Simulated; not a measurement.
A geometry from early in the relaxation of the (111)B surface of zinc-blende CdTe, Te-terminated, SH on every top atom (bottom of the slab: 2 H on 4 bottom sites).

Host crystal: zinc-blende CdTe, with a band gap (PBE, scalar-relativistic without spin-orbit coupling).

```xyz
42
Lattice="9.3621 0.0000 0.0000 -4.6810 8.1078 0.0000 0.0000 0.0000 33.0000" Properties=species:S:1:pos:R:3 pbc="T T T"
Cd     2.3405     1.3513     9.8292
Cd     7.0216     1.3513     9.8292
Cd     0.0000     5.4052     9.8292
Cd     4.6810     5.4052     9.8292
Te     0.0000     2.7026    10.7847
Te     4.6810     2.7026    10.7847
Te    -2.3405     6.7565    10.7847
Te     2.3405     6.7565    10.7847
Cd     0.0000     2.7026    13.6512
Cd     4.6810     2.7026    13.6512
Cd    -2.3405     6.7565    13.6512
Cd     2.3405     6.7565    13.6512
Te     0.0000     0.0000    14.6067
Te     4.6810     0.0000    14.6067
Te    -2.3405     4.0539    14.6067
Te     2.3405     4.0539    14.6067
Cd     0.0000     0.0000    17.4733
Cd     4.6810     0.0000    17.4733
Cd    -2.3405     4.0539    17.4733
Cd     2.3405     4.0539    17.4733
Te     2.3405     1.3513    18.4288
Te     7.0216     1.3513    18.4288
Te     0.0000     5.4052    18.4288
Te     4.6810     5.4052    18.4288
Cd     2.3405     1.3513    21.2953
Cd     7.0216     1.3513    21.2953
Cd     0.0000     5.4052    21.2953
Cd     4.6810     5.4052    21.2953
Te     0.0000     2.7026    22.2508
Te     4.6810     2.7026    22.2508
Te    -2.3405     6.7565    22.2508
Te     2.3405     6.7565    22.2508
H      2.3405     1.3513     8.0191
H      4.6810     5.4052     8.0191
S      0.0000     2.7026    24.6808
H      1.3000     2.7026    24.9809
S      4.6810     2.7026    24.6808
H      5.9810     2.7026    24.9809
S     -2.3405     6.7565    24.6808
H     -1.0405     6.7565    24.9809
S      2.3405     6.7565    24.6808
H      3.6405     6.7565    24.9809
```

Slab: 42 atoms, 17.0 Å thick at the start with caps and adatoms; k 3x3x1, smearing 0.025 eV, dipole-corrected; one frame; no symmetry held; no spin (no spin-polarised run to compare, though such a face may carry moments), no spin-orbit, no U.

Which of the free atoms feel forces over three tenths of the largest in PBE, and what are they? Held atoms (counted from 1): 9, 10, 11, 12, 13, 14, 15, 16.



```tsv
atom	Fx (eV/Å)	Fy	Fz
S37	-0.84	-0.04	1.05
S39	-0.84	-0.04	1.05
S35	-0.86	-0.04	1.00
S41	-0.86	-0.04	1.00
Cd1	0.12	-0.07	-1.20
Cd4	0.12	-0.07	-1.20
Cd2	-0.14	0.08	0.77
Cd3	-0.14	0.08	0.77
Te30	0.21	0.11	-0.62
Te31	0.21	0.11	-0.62
H36	0.63	0.01	-0.18
H42	0.63	0.01	-0.18
H38	0.63	0.01	-0.17
H40	0.63	0.01	-0.17
Te29	0.25	0.09	-0.57
Te32	0.25	0.09	-0.57
H33	-0.02	0.01	0.58
H34	-0.02	0.01	0.58
```
